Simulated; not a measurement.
Take SiS2 in a hypothetical form, the 2H-MoS2 type structure (space group P6_3/mmc, No. 194; a = 3.179 Å, c = 11.315 Å) as the base.

Calculations: PBEsol-D3(BJ) (PAW; 420 eV plane waves; spin-orbit coupling left out).

One change was made to it. Results:

The c/a ratio shrinks by 0.818 to 2.741; the volume per atom drops by 4.14 Å³, from 16.51 Å³ to 12.37 Å³; the space group is still P6_3/mmc (No. 194).

Problem. What was done to the base?
A. Si → Pb
B. Si → H
C. Si → Pt

Solution. B, Si → H. For comparison, the volume per atom in the other runs: Si → Pt gives 16.40 Å³; Si → Pb gives 21.61 Å³.

Swap products start from the parent's structure and symmetry; they can be hypothetical, and stability was not tested. All runs, the base's included, were done without spin polarisation.
